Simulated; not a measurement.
Checking a run of the unnamed code on PtSb2 (Pa-3, 12 atoms in the cell). The aim is a self-consistent single point with DFT, PBEsol, plane waves, PAW files made with PBE.

Cell that was meant: a = 6.3041 Å, b = 6.3041 Å, c = 6.3041 Å, α = 90.00°, β = 90.00°, γ = 90.00°.

Part of the input:

Unnamed-code input:
```yaml
    - { symbol: Pt, position: [0.500000, 0.000000, 0.500000] }
    - { symbol: Pt, position: [0.000000, 0.000000, 0.000000] }
    - { symbol: Pt, position: [0.500000, 0.500000, 0.000000] }
basis:
  ecutrho_ratio: 1
kpoints:
  mp_grid: { grid: [3, 3, 3] }
hamiltonian:
```

Output, abridged:

```
WARN basis.ecutwfc = 420 eV, the default
WARN basis.ecutrho_ratio = 1 (ecutrho = 420 eV) is below the records' recommended cutoff
   [... lines left out ...]
PAW frozen core: Pt, regenerated for the run's functional, and the local potential with it
Initial density: superposition of atomic densities (chi_scale 0.1, normalization cell, long waves kept (reshape's long-wave potential 0.00 eV rms))
Initial wavefunctions: pseudopotential atomic-orbital guess
Eigensolver: davidson
Functional: x = pbesol(κ = 0.804, μ = 0.12345679012345678), c = pbesol(β = 0.046)
SCF iter   1: F=—  HF=-100817.581746 eV  |F-HF|=—  |Δ(HF+E_count)|=         —  Δρ=9.27e-2  dr2=2.79e1  ethr=3.10e-3  ⟨swp⟩=5.5  Hψ=1678  notcnv=0  defer=20
all-band conjugate gradients solve this SCF's bands
preconditioner: auto → Resta (q_TF=auto, 2.610 Å⁻¹)
SCF iter   2: F=—  HF=-100812.885710 eV  |F-HF|=—  |Δ(HF+E_count)|=    4.70e0  Δρ=3.72e-2  dr2=4.17e0  ethr=3.10e-3  ⟨swp⟩=2.5  Hψ=735  notcnv=0  defer=62
   [... lines left out ...]
SCF iter   5: F=—  HF=-100812.104519 eV  |F-HF|=—  |Δ(HF+E_count)|=   1.65e-4  Δρ=1.46e-4  dr2=4.36e-5  ethr=1.81e-7  ⟨swp⟩=2.8  Hψ=795  notcnv=0  defer=59
SCF iter   6: F=—  HF=-100812.104386 eV  |F-HF|=—  |Δ(HF+E_count)|=   1.33e-4  Δρ=3.06e-5  dr2=1.50e-6  ethr=2.27e-8  ⟨swp⟩=2.0  Hψ=725  notcnv=0  defer=59
SCF iter   7: F=-100812.104385 eV  HF=-100812.104385 eV  |F-HF|=1.36e-8  |Δ(HF+E_count)|=   6.27e-7  Δρ=6.85e-6  dr2=8.24e-8  ethr=5.21e-11  ⟨swp⟩=12.5  Hψ=2678  notcnv=0
SCF 1 converged in 7 iterations: F = -100812.104385 eV  dr2 = 8.24e-8
Free energy (F): -100812.104385 eV
Internal energy: -100812.104320 eV  (E = F + TS)
E sigma→0 (E₀):  -100812.104353 eV
Entropy (-TS):   -0.000065 eV (-0.005 meV/atom)
Fermi energy:    16.037354 eV
--- Forces (eV/Å), atoms counted from 1 ---
  atom   1  Sb     0.06672084    -0.06672084     0.06672084
  atom   2  Sb     0.06672084     0.06672084    -0.06672084
  atom   3  Sb     0.06672084     0.06672084     0.06672084
  atom   4  Sb    -0.06672084    -0.06672084    -0.06672084
  atom   5  Sb    -0.06672084     0.06672084     0.06672084
  atom   6  Sb    -0.06672084    -0.06672084     0.06672084
  atom   7  Sb     0.06672084    -0.06672084    -0.06672084
   [... lines left out ...]
  P = ⅓ Tr σ = 10.8583 GPa (108.583 kbar)
  The stress holds the Pulay correction, which leaves out the density cutoff's part. Without it, at fixed plane waves, as pw.x and ABINIT print it …
settings of this run that can trade accuracy for cost: basis.ecutrho_ratio < 4. Do not mix this run's numbers with those of runs without the same settings …
```

**Question.** Is this run sound? If not, what is wrong?

**Answer.** The run is not sound. The fault is a density cutoff or grid that is too coarse. The density and potential grid has to resolve products of orbitals and any augmentation charge. To fix it, restore the density cutoff. The run converged in 7 iterations without an error; against the sound input the free energy drops by 10.9 meV/atom, the pressure moves little (10.88 to 10.86 GPa) and the largest force goes from 0.105 to 0.116 eV/Å. The full log also holds (shortened here): “WARN basis.ecutrho_ratio = 1 (ecutrho = 420 eV) is below the records' recommended cutoff”. At a fixed set of plane waves, without the program's Pulay estimate, the pressure is 10.81 GPa against 10.84 GPa.

The sound input it was made from differs as follows (other fixes are possible):
```diff
-basis:
-  ecutrho_ratio: 1
```

With that input, the run converged in 7 iterations: free energy E − TS (on the zero of these files) -100811.9739 eV; pressure 10.88 GPa; largest force (vector length) 0.105 eV/Å (DFT, PBEsol, plane waves, PAW files made with PBE).

On the sound input: the starting cell has typed, rounded lattice constants, without a prior relaxation at this level. Its lattice was rescaled by a random factor within 2.5 % of one. Spin polarisation is off. With a pressure of about 11 GPa the cell is away from its equilibrium volume at this level. The unnamed code's pressure includes its estimate of the finite-basis (Pulay) stress.
